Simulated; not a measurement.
# What uniaxial strain ε_zz = +1.50 % does to K2Se

Take K₂Se in the anti-fluorite structure (space group Fm-3m, No. 225; a = 7.6097 Å) as the base. Axes: x, y, z lie along the cube axes.

It is then changed as follows: uniaxial strain ε_zz = +1.50 %, all other strain components held at zero; the atoms relax in the strained cell.

Calculations: DFT with PBEsol, PAW potentials and a 420 eV plane-wave cutoff, no SOC. Γ-centred 8×8×8 mesh, Fermi–Dirac width 0.05 eV.

```tsv
quantity	base	changed	shift
volume per atom	36.72 Å³	37.27 Å³	+0.55 Å³
space group	Fm-3m (No. 225)	I4/mmm (No. 139)	–
shortest interatomic distance	3.295 Å	3.312 Å	+0.017 Å
energy relative to the base (free energy F)	0 meV/atom	+0.8 meV/atom	+0.8 meV/atom
pressure (mean of the normal stresses, compression positive)	0.1 kbar	-2.4 kbar	-2.5 kbar
band gap	2.11 eV	2.07 eV	-0.045 eV
gap character	–	indirect, M → Γ	–
smallest direct gap	2.27 eV	2.22 eV	-0.05 eV
electron mass	0.31 mₑ (at Γ)	0.31 mₑ (at Γ)	–
valley order (the lowest conduction-band minima on the path, energy above the VBM, named in the base's zone)	Γ 2.11 eV; X along ⟨100⟩ 3.29 eV	Γ 2.07 eV; X along [001] 3.26 eV; X along [100] 3.28 eV	–
stress (xx, yy, zz, yz, xz, xy; compression positive)	–	(-0.14, -0.14, -0.45, 0.00, 0.00, 0.00) GPa	–
```

Final structure:

```
CELL_PARAMETERS angstrom
      0.00000     3.80484     3.86191
      3.80484     0.00000     3.86191
      3.80484     3.80484     0.00000
ATOMIC_POSITIONS crystal
  K  0.25000 0.25000 0.25000
  K  0.75000 0.75000 0.75000
  Se 0.00000 0.00000 0.00000
```

Effective masses come from finite differences of ±0.01 Å⁻¹. No phonon test of stability was made. k-point labels follow each cell's own Brillouin zone.
